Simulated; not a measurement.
## H2O on monolayer 1H MoS2, one in a 3x3 cell, started at the site 'bridge S-S (span 3.2 Å)'

Host crystal: monolayer 1H MoS2, with a band gap (PBE, scalar-relativistic without spin-orbit coupling).

These are r2SCAN, at the PBE geometry (plane waves to 500 eV, PAW) values and carry that method's errors.

Set-up: 30 atoms; mesh 2x2x1; 0.01 eV smearing; dipole correction on; single point; no symmetry held, on the structure that PBE left; no spin, no spin-orbit, no U, no dispersion correction. At the end no host atom lies within bonding distance. In PBE it is, or lies within 0.03 eV of, the lowest of the starts that converged; the order may differ at this level.

```yaml
adsorption energy against H2O(g) at the same level: -0.065 eV
change_of_the_step_from_the_bottom_to_the_top_vacuum_level_against_the_clean_slab: 0.14 eV
height of the binding atom over the mean of the host atoms within 0.3 Å of the top one: 3.288 Å
nearest_host_atoms_of_the_binding_atom: S at 3.62 Å, S at 3.75 Å, S at 4.02 Å
cost: very roughly 4 core-minutes
```

A negative adsorption energy means that the adsorbate is more stable on the surface than in its reference.
